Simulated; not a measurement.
## O interstitial (beta Ga2O3 host)

Calculation: PBE, PAW (plane waves to 420 eV). The supercell holds 120 host sites (1×3×2 repeats of a cell of 20 atoms), with a 2×2×2 shifted k-point sampling for the final energies. Site at the start: void with 3O nearest, no. 2. Charged cells carry a point-charge image correction with potential alignment at far atoms. Dielectric constants: PBE linear response of the host. Host gap at this level: 2.01 eV. A cell of this size leaves errors of a few tenths of an eV. The semilocal functional narrows the gap, so deep levels can fall outside it. Spin–orbit coupling is left out. Each state is the lowest found from its start.

Formation energies E_f are given with the Fermi level at the valence-band maximum. Chemical conditions: Ga-rich (Δμ(O) = -3.04 eV; only phases computed here count, gases as isolated molecules at 0 K); O-rich (Δμ(O) = 0.00 eV; only phases computed here count, gases as isolated molecules at 0 K). Reference phases: O: O2 molecule in a box.

The name describes the start; the neighbours show where the atoms ended.

Charges with a result: +1, 0, −1, −2. Others weren't obtained, and one of them could lie lower, also by skipping a charge.

| charge | moment (μB) | point group | largest move off a lattice site (Å) | neighbours of the last O atom of the defect at the end (Å) | image correction with alignment (eV) | E_f, Ga-rich (eV) | E_f, O-rich (eV) | above the lowest spin state (eV) |
|---|---|---|---|---|---|---|---|---|
| +1 | 1.0 | Cs | 0.42 | O 1.38, Ga 2.01, O 2.44, O 2.44, O 2.65 | 0.20 | 4.92 | 1.88 | 0.00 |
| 0 | not spin-polarised | Cs | 0.51 | O 1.46, Ga 1.88, O 2.55, O 2.55 | 0.00 | 5.26 | 2.22 | 0.00 |
| 0 | 0.0 | – | 0.51 | O 1.46, Ga 1.88, O 2.54, O 2.56 | 0.00 | 5.26 | 2.22 | 0.00 |
| −1 | 1.0 | Ci | 0.63 | Ga 2.01, Ga 2.01, O 2.17, O 2.17 | 0.06 | 7.39 | 4.35 | 0.00 |
| −2 | not spin-polarised | Cs | 0.89 | Ga 2.08, Ga 2.08, Ga 2.10, Ga 2.12, O 2.40, O 2.40, O 2.45 | 0.36 | 9.25 | 6.21 | 0.00 |

Point groups are those of the whole cell at tolerances of 0.03 and 0.1 Å ("near" where only the looser one holds); none is given for unsettled states.

Starting moments that weren't kept: charge 0 began with 2 μB and ended with 0.0.

No other site or start that was run ended lower by more than 0.1 eV.

Transition levels above the valence-band maximum: ε(+1/0) = 0.34 eV; ε(0/−1) = 2.13 eV; ε(−1/−2) = 1.86 eV. On the lower envelope of the bound states, inside the gap: (+1/0) at 0.34 eV. Charge −1 is never the lowest, so ε(0/−1) and ε(−1/−2) aren't thermodynamic. The direct (0/−2) crossing falls practically at the conduction-band edge, and the errors of the cell leave open on which side.

Flagged in the runs: a host whose relaxation on this sampling wasn't shown to rest, a strain field that reaches the edge of the cell.
